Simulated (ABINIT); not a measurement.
## σxx against uniaxial strain in diamond-structure C (space group 227): C11 (ABINIT, PBE)

```xyz
2
Lattice="0.0000 1.7863 1.7863 1.7595 0.0000 1.7863 1.7595 1.7863 0.0000" Properties=species:S:1:pos:R:3 pbc="T T T"
C      1.7595     1.7863     1.7863
C      2.6393     2.6795     2.6795
```

Level of theory: PBE, norm-conserving pseudopotentials (PseudoDojo nc-sr-05 PBE standard) (plane waves; ABINIT). Settings: pseudos = [C.upf]; ecut = 53 Ha; occopt = 3; tsmear = 0.00036749 Ha; ngkpt = 18 18 18; nshiftk = 1; shiftk = 0 0 0; potentials = PseudoDojo nc-sr-05 PBE standard; nband = 9; kptopt = 1; nstep = 50; tolvrs = 1e-11. The cell above is the first row's. The rows stretch one cube axis (x) by the strain ε and hold the other two. Stress is positive in tension. In all rows fractional positions and the k mesh are held.

```
ε (%)  σxx (GPa)
-----  ---------
-1.5           ?
-1.0      -10.64
-0.5       -5.28
0.0         0.01
0.5         5.22
1.0        10.37
1.5        15.46
2.0        20.47
```

Question: Using a parabola, estimate the missing σxx at ε = -1.5 from the other rows, showing the fit.

Answer: Least squares gives σxx = 0.005 + 10.5060·ε - 0.1367·ε². Residuals (row less fit): -0.002, 0.002, 0.005, -0.004, -0.004, 0.004, 0.000; standard error 0.004 (degrees of freedom: 4). The slope at ε = 0, 10.5060 GPa per cent, gives C11 ≈ 100 × 10.5060 = 1051 GPa, for the static lattice. At the withheld row, σxx = 0.005 + 10.5060 × (-1.5) - 0.1367 × (-1.5)² = -16.062 GPa. The calculation gives -16.07 GPa, 0.008 GPa below the prediction (under 0.05 % of the range of σxx in the table). The row lies outside the fitted rows, so this is an extrapolation. From the scatter of the fitted rows alone, a prediction at this place has a standard error of 0.008 GPa, so the miss is 1.0 times that.

Carrying the step between the two nearest rows on in a straight line would have given -16.00, off by 0.07; series whose last step already gives the withheld value aren't shown. The reference cell has the volume at which an earlier scan in this program and functional put its minimum by a fit. The runs keep the symmetry of the cell, so they don't test it for distortions. The unstrained cell stands at a pressure of -0.01 GPa, and the constants belong to that pressure. By symmetry this strain leaves no force on the atoms; the largest in the rows is 0.000 eV/Å. Cutoffs and mesh are single choices, not tested for convergence of this quantity. Series with a scatter that would blur these digits, or in which a gap closes, are not shown. Strain series were run only where this level's volume lies within 10 % of a first guess from the measured size.
